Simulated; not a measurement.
Take CdTe in the rock salt structure (space group Fm-3m, No. 225; a = 6.0223 Å; a model cell) as the base.

Method: PBE-D3(BJ) (plane waves to 420 eV, PAW, without spin-orbit coupling).

One change was made to it. Results:

```csv
quantity,base,after
lattice parameter a,11.380 bohr,11.197 bohr
band gap,zero,zero
```

Q: Which change produced these results?
(A) pressure −1 GPa
(B) pressure 1.5 GPa
(C) pressure 0.7 GPa
(D) pressure 3 GPa

A: D, pressure 3 GPa. For comparison, the lattice parameter a in the other runs: pressure 0.7 GPa gives 11.334 bohr; pressure 1.5 GPa gives 11.284 bohr; pressure −1 GPa gives 11.456 bohr.

Load acts through the strain it causes; cell and atoms are relaxed under it. No phonon test of stability was made. The base started in Pnma and relaxed to Fm-3m at this level. The final runs are not spin-polarised. This is not the structure that CdTe has at room temperature and ambient pressure.

The program is a first-principles code.
